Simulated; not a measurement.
Start of a relaxation of bcc W (0 0 1) on polar orthorhombic Hf0.5Zr0.5O2, ordered (1 0 0), 1 Mg on Hf/Zr sites of the substrate and one O taken out at each interface (film strained to the substrate, faces as cut), prepared with a machine-learned potential:

```yaml
crystal:
  lattice:
    - [7.21123, 0.00000, 0.04490]
    - [-0.04398, 7.21110, 0.00664]
    - [-0.11657, -2.07704, 26.80749]
  atoms:
    - { symbol: Zr, position: [0.50434, 0.29963, 0.18374] }
    - { symbol: Zr, position: [0.00529, 0.79697, 0.18841] }
    - { symbol: Zr, position: [0.28931, 0.01680, 0.08738] }
    - { symbol: Zr, position: [0.78010, 0.53329, 0.08414] }
    - { symbol: O, position: [0.70973, 0.28704, 0.04135] }
    - { symbol: O, position: [0.21637, 0.76516, 0.06854] }
    - { symbol: O, position: [0.24765, 0.88298, 0.16014] }
    - { symbol: O, position: [0.75574, 0.34636, 0.15138] }
    - { symbol: O, position: [0.45832, 0.96236, 0.01943] }
    - { symbol: O, position: [0.01389, 0.49708, 0.03439] }
    - { symbol: O, position: [0.53762, 0.04015, 0.12329] }
    - { symbol: O, position: [0.03852, 0.54555, 0.13394] }
    - { symbol: Mg, position: [0.69588, 0.01986, 0.05675] }
    - { symbol: Hf, position: [0.24534, 0.50075, 0.08135] }
    - { symbol: Hf, position: [0.52416, 0.80539, 0.17429] }
    - { symbol: Hf, position: [0.01221, 0.32266, 0.18341] }
    - { symbol: O, position: [0.92819, 0.07882, 0.20834] }
    - { symbol: O, position: [0.42664, 0.58167, 0.21147] }
    - { symbol: O, position: [0.49408, 0.56624, 0.11566] }
    - { symbol: O, position: [0.70119, 0.73821, 0.04098] }
    - { symbol: O, position: [0.28599, 0.24597, 0.04224] }
    - { symbol: O, position: [0.77932, 0.77918, 0.14139] }
    - { symbol: O, position: [0.24549, 0.27053, 0.14061] }
    - { symbol: Zr, position: [0.50115, 0.35817, 0.38808] }
    - { symbol: Zr, position: [0.00438, 0.85474, 0.38748] }
    - { symbol: Zr, position: [0.26937, 0.09341, 0.28763] }
    - { symbol: Zr, position: [0.76822, 0.59521, 0.28923] }
    - { symbol: O, position: [0.68473, 0.34515, 0.25302] }
    - { symbol: O, position: [0.17670, 0.84133, 0.25862] }
    - { symbol: O, position: [0.24616, 0.94326, 0.35734] }
    - { symbol: O, position: [0.74390, 0.44044, 0.35766] }
    - { symbol: O, position: [0.50075, 0.05335, 0.22482] }
    - { symbol: O, position: [0.99297, 0.55238, 0.23179] }
    - { symbol: O, position: [0.53115, 0.11183, 0.32625] }
    - { symbol: O, position: [0.03111, 0.61177, 0.32919] }
    - { symbol: Hf, position: [0.74981, 0.07553, 0.27385] }
    - { symbol: Hf, position: [0.25638, 0.57471, 0.27643] }
    - { symbol: Hf, position: [0.51857, 0.86923, 0.37506] }
    - { symbol: Hf, position: [0.01798, 0.36551, 0.37459] }
    - { symbol: O, position: [0.92947, 0.14095, 0.41072] }
    - { symbol: O, position: [0.43372, 0.64415, 0.41433] }
    - { symbol: O, position: [0.48785, 0.67038, 0.31331] }
    - { symbol: O, position: [0.98666, 0.17610, 0.30988] }
    - { symbol: O, position: [0.73802, 0.80469, 0.23920] }
    - { symbol: O, position: [0.24256, 0.30672, 0.23924] }
    - { symbol: O, position: [0.77673, 0.86774, 0.33762] }
    - { symbol: O, position: [0.27861, 0.36644, 0.33782] }
    - { symbol: Mg, position: [0.48367, 0.52624, 0.59259] }
    - { symbol: Zr, position: [0.00567, 0.86549, 0.59049] }
    - { symbol: Zr, position: [0.26982, 0.14645, 0.48624] }
    - { symbol: Zr, position: [0.76760, 0.65876, 0.48567] }
    - { symbol: O, position: [0.67281, 0.40025, 0.46098] }
    - { symbol: O, position: [0.17366, 0.88864, 0.45620] }
    - { symbol: O, position: [0.23082, 0.99547, 0.54908] }
    - { symbol: O, position: [0.49697, 0.10968, 0.42543] }
    - { symbol: O, position: [0.99265, 0.60400, 0.42786] }
    - { symbol: O, position: [0.52785, 0.13208, 0.52180] }
    - { symbol: O, position: [0.00909, 0.62846, 0.52855] }
    - { symbol: Hf, position: [0.75486, 0.13217, 0.47560] }
    - { symbol: Hf, position: [0.25001, 0.62176, 0.47544] }
    - { symbol: Hf, position: [0.48689, 0.93432, 0.57216] }
    - { symbol: Hf, position: [0.05664, 0.39192, 0.57682] }
    - { symbol: O, position: [0.98168, 0.15388, 0.60251] }
    - { symbol: O, position: [0.28939, 0.73120, 0.59956] }
    - { symbol: O, position: [0.48858, 0.71055, 0.51522] }
    - { symbol: O, position: [0.98329, 0.24044, 0.50961] }
    - { symbol: O, position: [0.74013, 0.86155, 0.43615] }
    - { symbol: O, position: [0.23975, 0.36254, 0.43555] }
    - { symbol: O, position: [0.78294, 0.90789, 0.53701] }
    - { symbol: O, position: [0.29094, 0.41113, 0.53531] }
    - { symbol: W, position: [0.74488, 0.25806, 0.73077] }
    - { symbol: W, position: [0.94790, 0.85609, 0.72994] }
    - { symbol: W, position: [0.34870, 0.04892, 0.73204] }
    - { symbol: W, position: [0.54498, 0.64679, 0.72969] }
    - { symbol: W, position: [0.14372, 0.45702, 0.73064] }
    - { symbol: W, position: [0.65034, 0.93209, 0.67722] }
    - { symbol: W, position: [0.84061, 0.55530, 0.67423] }
    - { symbol: W, position: [0.24896, 0.73469, 0.67528] }
    - { symbol: W, position: [0.44342, 0.32197, 0.67678] }
    - { symbol: W, position: [0.04618, 0.14940, 0.67785] }
    - { symbol: W, position: [0.73940, 0.28730, 0.84790] }
    - { symbol: W, position: [0.94659, 0.88708, 0.84699] }
    - { symbol: W, position: [0.34513, 0.08936, 0.84915] }
    - { symbol: W, position: [0.54052, 0.68652, 0.84780] }
    - { symbol: W, position: [0.14613, 0.49077, 0.84826] }
    - { symbol: W, position: [0.64635, 0.96996, 0.79076] }
    - { symbol: W, position: [0.84456, 0.57094, 0.79005] }
    - { symbol: W, position: [0.24590, 0.77233, 0.79121] }
    - { symbol: W, position: [0.44325, 0.36985, 0.79154] }
    - { symbol: W, position: [0.04536, 0.17359, 0.79124] }
    - { symbol: W, position: [0.73806, 0.30806, 0.96404] }
    - { symbol: W, position: [0.95334, 0.92361, 0.95691] }
    - { symbol: W, position: [0.33837, 0.13081, 0.96847] }
    - { symbol: W, position: [0.56513, 0.73041, 0.97155] }
    - { symbol: W, position: [0.10553, 0.52265, 0.96316] }
    - { symbol: W, position: [0.64272, 0.00487, 0.90673] }
    - { symbol: W, position: [0.83335, 0.60487, 0.90540] }
    - { symbol: W, position: [0.25007, 0.80201, 0.90784] }
    - { symbol: W, position: [0.44051, 0.40971, 0.91097] }
    - { symbol: W, position: [0.04603, 0.20843, 0.90639] }
```

Calculation: PBE (plane waves to 420 eV, PAW). Spin–orbit coupling is left out; the runs are not spin-polarised. Its k-point mesh 4×4×1, Fermi–Dirac width 0.05 eV.

Held fixed: cell quantities a, b, gamma; free forces relaxed under 0.04 eV/Å.

### Question
What does it relax into, and how much energy is released?

### Answer
The energy falls by 3.370 eV, and the end has space group P1.

```yaml
crystal:
  lattice:
    - [7.21124, 0.00002, -0.04296]
    - [-0.04398, 7.21110, -0.00312]
    - [-0.43965, -2.11476, 26.23416]
  atoms:
    - { symbol: Zr, position: [0.47735, 0.28455, 0.18158] }
    - { symbol: Zr, position: [0.98411, 0.79508, 0.18369] }
    - { symbol: Zr, position: [0.26021, 0.99645, 0.07580] }
    - { symbol: Zr, position: [0.75229, 0.54812, 0.07897] }
    - { symbol: O, position: [0.69407, 0.28221, 0.04486] }
    - { symbol: O, position: [0.15744, 0.74775, 0.03667] }
    - { symbol: O, position: [0.21404, 0.86119, 0.14502] }
    - { symbol: O, position: [0.72110, 0.36125, 0.14811] }
    - { symbol: O, position: [0.47083, 0.93206, 0.02702] }
    - { symbol: O, position: [0.98536, 0.44641, 0.02702] }
    - { symbol: O, position: [0.50474, 0.05240, 0.12576] }
    - { symbol: O, position: [0.00520, 0.55071, 0.12672] }
    - { symbol: Mg, position: [0.69252, 0.03024, 0.07020] }
    - { symbol: Hf, position: [0.22060, 0.49264, 0.07752] }
    - { symbol: Hf, position: [0.50109, 0.80775, 0.17003] }
    - { symbol: Hf, position: [0.98366, 0.32310, 0.17813] }
    - { symbol: O, position: [0.91094, 0.07585, 0.20320] }
    - { symbol: O, position: [0.40345, 0.57596, 0.20347] }
    - { symbol: O, position: [0.47045, 0.60762, 0.10025] }
    - { symbol: O, position: [0.78934, 0.78741, 0.03308] }
    - { symbol: O, position: [0.29999, 0.24511, 0.04246] }
    - { symbol: O, position: [0.75432, 0.79651, 0.13555] }
    - { symbol: O, position: [0.21418, 0.27080, 0.13476] }
    - { symbol: Zr, position: [0.49994, 0.35743, 0.38853] }
    - { symbol: Zr, position: [0.00591, 0.85569, 0.38680] }
    - { symbol: Zr, position: [0.26048, 0.09121, 0.28556] }
    - { symbol: Zr, position: [0.75789, 0.59017, 0.28688] }
    - { symbol: O, position: [0.66891, 0.33960, 0.25020] }
    - { symbol: O, position: [0.16748, 0.84268, 0.25193] }
    - { symbol: O, position: [0.24072, 0.93531, 0.35371] }
    - { symbol: O, position: [0.73742, 0.43660, 0.35483] }
    - { symbol: O, position: [0.47428, 0.04433, 0.22399] }
    - { symbol: O, position: [0.97642, 0.55253, 0.22716] }
    - { symbol: O, position: [0.52358, 0.11085, 0.32463] }
    - { symbol: O, position: [0.02349, 0.61125, 0.32545] }
    - { symbol: Hf, position: [0.74008, 0.06981, 0.27269] }
    - { symbol: Hf, position: [0.24563, 0.57397, 0.27301] }
    - { symbol: Hf, position: [0.51748, 0.86973, 0.37480] }
    - { symbol: Hf, position: [0.01798, 0.36690, 0.37423] }
    - { symbol: O, position: [0.93278, 0.14055, 0.40999] }
    - { symbol: O, position: [0.43961, 0.64542, 0.41571] }
    - { symbol: O, position: [0.48252, 0.66946, 0.30954] }
    - { symbol: O, position: [0.98149, 0.17233, 0.30724] }
    - { symbol: O, position: [0.72437, 0.80073, 0.23529] }
    - { symbol: O, position: [0.22868, 0.30439, 0.23614] }
    - { symbol: O, position: [0.77209, 0.86564, 0.33550] }
    - { symbol: O, position: [0.27426, 0.36655, 0.33636] }
    - { symbol: Mg, position: [0.49728, 0.52240, 0.58590] }
    - { symbol: Zr, position: [0.00022, 0.87152, 0.59040] }
    - { symbol: Zr, position: [0.26578, 0.15209, 0.48974] }
    - { symbol: Zr, position: [0.76473, 0.66144, 0.48371] }
    - { symbol: O, position: [0.68180, 0.40221, 0.45887] }
    - { symbol: O, position: [0.17639, 0.89459, 0.45560] }
    - { symbol: O, position: [0.25017, 0.97917, 0.55208] }
    - { symbol: O, position: [0.49393, 0.11053, 0.42510] }
    - { symbol: O, position: [0.99413, 0.60746, 0.42569] }
    - { symbol: O, position: [0.53505, 0.16288, 0.52388] }
    - { symbol: O, position: [0.00368, 0.63551, 0.52645] }
    - { symbol: Hf, position: [0.76408, 0.13518, 0.47670] }
    - { symbol: Hf, position: [0.24865, 0.62323, 0.47848] }
    - { symbol: Hf, position: [0.52360, 0.95516, 0.57042] }
    - { symbol: Hf, position: [0.06497, 0.41816, 0.58302] }
    - { symbol: O, position: [0.01463, 0.16236, 0.60733] }
    - { symbol: O, position: [0.22593, 0.67659, 0.60424] }
    - { symbol: O, position: [0.50606, 0.69929, 0.52297] }
    - { symbol: O, position: [0.99115, 0.24415, 0.51359] }
    - { symbol: O, position: [0.74326, 0.86473, 0.43483] }
    - { symbol: O, position: [0.24030, 0.36410, 0.43587] }
    - { symbol: O, position: [0.79004, 0.92507, 0.53449] }
    - { symbol: O, position: [0.29279, 0.41872, 0.53496] }
    - { symbol: W, position: [0.76177, 0.25650, 0.73573] }
    - { symbol: W, position: [0.95461, 0.85186, 0.73230] }
    - { symbol: W, position: [0.35073, 0.05073, 0.73471] }
    - { symbol: W, position: [0.54581, 0.65455, 0.73390] }
    - { symbol: W, position: [0.15417, 0.45492, 0.73262] }
    - { symbol: W, position: [0.64272, 0.95403, 0.67589] }
    - { symbol: W, position: [0.80285, 0.54915, 0.67289] }
    - { symbol: W, position: [0.24651, 0.73434, 0.67866] }
    - { symbol: W, position: [0.49120, 0.30242, 0.67584] }
    - { symbol: W, position: [0.04862, 0.14597, 0.68068] }
    - { symbol: W, position: [0.76310, 0.28880, 0.85439] }
    - { symbol: W, position: [0.96327, 0.88969, 0.85483] }
    - { symbol: W, position: [0.36489, 0.08973, 0.85451] }
    - { symbol: W, position: [0.56305, 0.68975, 0.85392] }
    - { symbol: W, position: [0.16485, 0.48639, 0.85349] }
    - { symbol: W, position: [0.65876, 0.97113, 0.79547] }
    - { symbol: W, position: [0.85974, 0.57358, 0.79408] }
    - { symbol: W, position: [0.25619, 0.77082, 0.79543] }
    - { symbol: W, position: [0.45785, 0.37204, 0.79507] }
    - { symbol: W, position: [0.06096, 0.17091, 0.79679] }
    - { symbol: W, position: [0.77781, 0.32577, 0.97469] }
    - { symbol: W, position: [0.97782, 0.88613, 0.98077] }
    - { symbol: W, position: [0.36244, 0.11943, 0.97202] }
    - { symbol: W, position: [0.58529, 0.73630, 0.97335] }
    - { symbol: W, position: [0.15745, 0.53721, 0.97028] }
    - { symbol: W, position: [0.67223, 0.00848, 0.91580] }
    - { symbol: W, position: [0.87038, 0.60516, 0.91303] }
    - { symbol: W, position: [0.27048, 0.80878, 0.91329] }
    - { symbol: W, position: [0.47033, 0.41067, 0.91728] }
    - { symbol: W, position: [0.06873, 0.19807, 0.91628] }
```
